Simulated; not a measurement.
Step by step: formation energy of LiP4 (P2/m) from the elements

We look at the formation energy of LiP4 (P2/m) from the elements. Reaction: 4 P (black phosphorus) + Li (bcc) → LiP4 (P2/m). Negative: the products are lower in energy. The value is per atom of the solid.

LiP4 (P2/m), 5 atoms in the cell; this is a structure built by hand that this text hasn't matched to a measured one. Conventional cell: a = 4.5951 Å, b = 3.1952 Å, c = 5.8147 Å, α = 90.00°, β = 108.06°, γ = 90.00°.

The program with PAW potentials; structures come from PBE+D3(BJ) relaxations, nuclei static, no net charge. The program runs with its default PAW set. Other levels take these structures. The lattices are those relaxed with PBE+D3(BJ), so at other levels the solids can be strained, which adds to the spread. A D4 dispersion term was computed beside r2SCAN and is taken off here; LDA was run without one.

Total energies of the cells in eV, at zero smearing width. They compare only within one column; the weights balance every element.

| cell | atoms | weight | r2SCAN | LDA |
|---|---|---|---|---|
| LiP4 (P2/m) | 5 | +1 | -3242.71374 | -3106.60038 |
| P (black phosphorus) | 4 | −1 | -3036.47913 | -2903.83067 |
| Li (bcc) | 1 | −1 | -205.11710 | -201.63899 |

r2SCAN: (-3242.71374) − (-3036.47913) − (-205.11710) = -1.118 eV; dividing by 5 atoms gives -0.22 eV/atom.

LDA: (-3106.60038) − (-2903.83067) − (-201.63899) = -1.131 eV; dividing by 5 atoms gives -0.23 eV/atom.

What follows from the r2SCAN value: A formula unit of LiP4 has 5 atoms, so it forms with -0.2235 × 5 = -1.118 eV, or -107.8 kJ/mol at 96.485 kJ/mol per eV.
